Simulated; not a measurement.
# (Mg,Zn)O: MgZnO2

A 32-atom cell of (Mg,Zn)O started in the rock salt structure, site fractions Mg 0.500, Zn 0.500, short-range order -0.04 in the first shell of the mixed sites (0 is random, a negative value favours unlike neighbours), space group P1 at the end.

The mixing enthalpy is taken against the end members in the rock salt type (which need not be the stable form of ZnO), relaxed in the same cell and mesh.

Level of theory: PBE (plane waves to 420 eV, PAW). No spin–orbit coupling; PBE gaps are too small against experiment. Its k-point mesh 3×3×3, Fermi–Dirac width 0.01 eV.

| Property | Result |
|---|---|
| volume per atom | 9.89 Å³ |
| Mg–O bonds | 2.133 Å on average, from 2.120 to 2.151 (48) |
| O–Zn bonds | 2.161 Å on average, from 2.143 to 2.179 (48) |
| mixing enthalpy per site of the mixed sublattice | -9 meV |
| departure of the mean lattice parameter from Vegard's line | under 0.15 %, inside the noise of the relaxations |
| PBE gap over the mesh and listed points off it | 1.90 eV |

```yaml
crystal:
  lattice:
    - [-4.29693, 4.29880, 4.28993]
    - [4.29894, -4.29883, 4.29197]
    - [4.28883, 4.29073, -4.28996]
  atoms:
    - { symbol: Mg, position: [0.99981, 0.24939, 0.74896] }
    - { symbol: Zn, position: [0.00035, 0.50032, 0.50124] }
    - { symbol: Zn, position: [0.99917, 0.74902, 0.24811] }
    - { symbol: Zn, position: [0.25081, 0.00039, 0.75034] }
    - { symbol: Mg, position: [0.00067, 0.00065, 0.00097] }
    - { symbol: Zn, position: [0.25116, 0.25083, 0.50145] }
    - { symbol: Zn, position: [0.24912, 0.49976, 0.24853] }
    - { symbol: Mg, position: [0.49926, 0.74935, 0.74906] }
    - { symbol: Mg, position: [0.25004, 0.75022, 0.99991] }
    - { symbol: Mg, position: [0.49944, 0.99984, 0.49975] }
    - { symbol: Zn, position: [0.49999, 0.24969, 0.25001] }
    - { symbol: Mg, position: [0.74977, 0.49978, 0.74914] }
    - { symbol: Mg, position: [0.50055, 0.50030, 0.00113] }
    - { symbol: Zn, position: [0.75022, 0.75124, 0.50168] }
    - { symbol: Zn, position: [0.74921, 0.99908, 0.24874] }
    - { symbol: Mg, position: [0.75052, 0.25055, 0.00115] }
    - { symbol: O, position: [0.49714, 0.75021, 0.24734] }
    - { symbol: O, position: [0.49993, 0.99703, 0.99699] }
    - { symbol: O, position: [0.50632, 0.25327, 0.75335] }
    - { symbol: O, position: [0.74744, 0.49750, 0.24523] }
    - { symbol: O, position: [0.50245, 0.50245, 0.50489] }
    - { symbol: O, position: [0.74670, 0.74670, 0.99338] }
    - { symbol: O, position: [0.74999, 0.00330, 0.75340] }
    - { symbol: O, position: [0.99767, 0.24763, 0.24534] }
    - { symbol: O, position: [0.74994, 0.24983, 0.50549] }
    - { symbol: O, position: [0.99683, 0.49687, 0.99351] }
    - { symbol: O, position: [0.00015, 0.75022, 0.75603] }
    - { symbol: O, position: [0.25015, 0.99720, 0.24725] }
    - { symbol: O, position: [0.99996, 0.00211, 0.50191] }
    - { symbol: O, position: [0.24700, 0.24982, 0.99686] }
    - { symbol: O, position: [0.25325, 0.50313, 0.75645] }
    - { symbol: O, position: [0.25498, 0.75232, 0.50238] }
```
